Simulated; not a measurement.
Start from TiAl (space group P4/mmm, No. 123; a = 2.797 Å, c = 4.032 Å).

Structures relaxed with the program, PBEsol, PAW, cutoff 420 eV, no spin-orbit coupling.

Base:

Simulated powder pattern, Mo Kα, λ = 0.71073 Å (kinematic, ideal powder, no thermal factors, no anomalous dispersion; the 14 strongest lines at most, above 2 %, up to 2θ = 40°):

```
2θ (°)  I/Imax (%)    hkl
------  ----------  -----
10.11          8.2  (001)
14.60          6.5  (100)
17.79          100  (101)
20.30           17  (002)
20.70           32  (110)
23.09          3.1  (111)
25.10          2.3  (102)
29.15           22  (112)
29.44           11  (200)
34.11           13  (103)
34.61           24  (211)
36.03           10  (202)
```

Now apply this change: a fraction x = 0.75 of the Al sites is given to Lu, ordered in a cell of 8 atoms (starting symmetry Cmmm) and fully relaxed.

Starting cell:

```yaml
crystal:
  lattice:
    - [-3.02500, 0.00000, 0.00000]
    - [0.00000, -6.05001, 0.00000]
    - [0.00000, 3.02500, 8.72110]
  atoms:
    - { symbol: Al, position: [0.50000, 0.87500, 0.25000] }
    - { symbol: Lu, position: [0.50000, 0.37500, 0.25000] }
    - { symbol: Lu, position: [0.50000, 0.62500, 0.75000] }
    - { symbol: Lu, position: [0.50000, 0.12500, 0.75000] }
    - { symbol: Ti, position: [0.00000, 0.00000, 0.00000] }
    - { symbol: Ti, position: [0.00000, 0.50000, 0.00000] }
    - { symbol: Ti, position: [0.00000, 0.75000, 0.50000] }
    - { symbol: Ti, position: [0.00000, 0.25000, 0.50000] }
```

After the change:

Simulated powder pattern, Mo Kα, λ = 0.71073 Å (kinematic, ideal powder, no thermal factors, no anomalous dispersion; the 14 strongest lines at most, above 2 %, up to 2θ = 40°):

| 2θ (°) | I/Imax (%) | hkl |
|---|---|---|
| 6.55 | 38 | (110) |
| 10.58 | 30 | (040) |
| 12.01 | 39 | (200) |
| 14.55 | 55 | (150) |
| 14.75 | 35 | (111) |
| 16.03 | 100 | (240) |
| 16.95 | 99 | (041) |
| 17.88 | 88 | (201) |
| 19.69 | 30 | (151) |
| 20.82 | 33 | (241) |
| 26.13 | 32 | (351) |
| 27.91 | 25 | (281) |
| 28.11 | 30 | (191) |
| 31.19 | 30 | (242) |

The indices refer to each structure's own conventional cell; one index is shown for lines that coincide. The space group is now Cmmm (No. 65).

Each cell is one ordered arrangement of few atoms, which overstates ordering effects compared with a random alloy. Stability against distortions was not tested. All final runs are without spin polarisation. Lu3Ti4Al has a high density of states at the Fermi level and may be magnetic at this level. Under x(Lu) = 0.75, 8 atoms, Cmmm the cell changed shape so far that it is another structure.
